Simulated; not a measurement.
## By hand: formation energy of CsPbBr3 (cubic perovskite, Pm-3m) from the elements

Subject: the formation energy of CsPbBr3 (cubic perovskite, Pm-3m) from the elements. Reaction: 3 Br (Cmce) + Cs (bcc) + Pb (fcc) → CsPbBr3 (cubic perovskite). The sign is products less reactants. The value is per atom of the solid.

CsPbBr3 (cubic perovskite, Pm-3m), 5 atoms in the cell. This is the high-temperature phase, held cubic here; at low temperature the octahedra tilt and the crystal is orthorhombic, which is lower in energy. Conventional cell: a = b = c = 5.923 Å, α = β = γ = 90.00°.

Method: PAW, neutral cells at 0 K with nuclei at rest, on structures from PBE+D3(BJ). The program runs with its PAW set soft_1. Other levels take these structures. The lattices are those relaxed with PBE+D3(BJ), so at other levels the solids can be strained, which adds to the spread. The runs are scalar-relativistic, without spin-orbit coupling.

Total energies of the cells in eV, at zero smearing width. They compare only within one column; the weights balance every element.

```csv
cell,atoms,weight,PBE+D3(BJ),PBEsol
CsPbBr3 (cubic perovskite),5,+4/3,-25936.92521,-25558.85848
Br (Cmce),4,−1,-11133.59870,-10945.92195
Cs (bcc),1,−4/3,-5670.99648,-5585.92546
Pb (fcc),1,−4/3,-11909.22988,-11757.16440
```

PBE+D3(BJ): 4/3 × (-25936.92521) − (-11133.59870) − 4/3 × (-5670.99648) − 4/3 × (-11909.22988) = -8.666 eV; dividing by 6.6667 atoms gives -1.30 eV/atom.

PBEsol: 4/3 × (-25558.85848) − (-10945.92195) − 4/3 × (-5585.92546) − 4/3 × (-11757.16440) = -8.436 eV; dividing by 6.6667 atoms gives -1.27 eV/atom.

What follows from the PBE+D3(BJ) value: A formula unit of CsPbBr3 has 5 atoms, so it forms with -1.3000 × 5 = -6.500 eV, or -627.2 kJ/mol at 96.485 kJ/mol per eV.
